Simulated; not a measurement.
## Amorphous In₂₄O₃₈Zr

It comes from a melt-quench run on a machine-learned potential (CHGNet), relaxed afterwards by DFT. O atoms were pushed apart under 1.9 Å during the dynamics, to hinder bonds among them. The hot cell started wider than the set density and was brought back towards it in steps. It is the lowest in DFT energy of 2 quenches. It is a model cell: composition and starting density were chosen by hand, and all elements were melted together. No dispersion term was used.

Methods: PBE, scalar-relativistic without spin-orbit coupling; r2SCAN, scalar-relativistic without spin-orbit coupling; HSE06, scalar-relativistic without spin-orbit coupling. Geometry, pressure, stress and energy are those of the PBE run. Its sampling: a 2×2×2 Γ-centred mesh; Fermi-Dirac width 0.02 eV; no spin polarisation. Other functionals are single points at the zone centre (r2SCAN at 500 eV; exact exchange cut at the cell's faces), free to take moments where seeds were set. At PBE the levels at the filled edge of the gap are localised (band-tail or defect states).

- Number of atoms in the cell: 63
- Density (held, not predicted): 6.45 g/cm^3
- Volume per atom: 14.12 Å³
- Pressure on a 2×2×2 Γ-centred mesh: 0.70 GPa
- Largest force and stress component on that mesh (the relaxation ran on the zone centre alone): 0.06 eV/Å and 2.5 GPa
- Energy relative to bixbyite In2O3 + monoclinic ZrO2 (lowest mix at this level among the phases computed, not always the ambient ones): 183 meV/atom
- Level gap on a 2×2×2 Γ-centred mesh (PBE): 0.58 eV
- Level gap at the zone centre (PBE): 0.60 eV
- Level gap at the zone centre (r2SCAN): 1.05 eV
- Level gap at the zone centre (HSE06): 2.02 eV

Bonds are counted up to In-In 3.12 Å, In-O 2.74 Å, In-Zr 3.27 Å, O-O 1.58 Å, O-Zr 2.65 Å, Zr-Zr 3.41 Å. Two cations that share two anions don't count as bonded, nor two that share one unless they lie closer than In-In 3.04 Å, In-Zr 3.18 Å, Zr-Zr 3.32 Å.

```
Quantity                                                                    Value
---------------------------------  ----------------------------------------------
Mean coordination of In by anions  5.42 (1 with 4, 13 with 5, 9 with 6, 1 with 7)
Mean coordination of O                                3.61 (15 with 3, 23 with 4)
Mean coordination of Zr by anions                                 7.00 (1 with 7)
Mean In-O bond                              2.203 Å (spread 0.121 Å, 130 counted)
Mean O-Zr bond                                2.219 Å (spread 0.128 Å, 7 counted)
```

Its density started from a set value of 6.45 g/cm³. The simulated quench (nominally 220 K/ps over its main leg) is rapid and tends to freeze in more defects than a deposited or slowly cooled glass has. Values belong to this one cell and scatter from quench to quench. The volume was held where the preparation left it, at a PBE pressure of 0.7 GPa. Stress components on the final sampling reach 2.5 GPa.
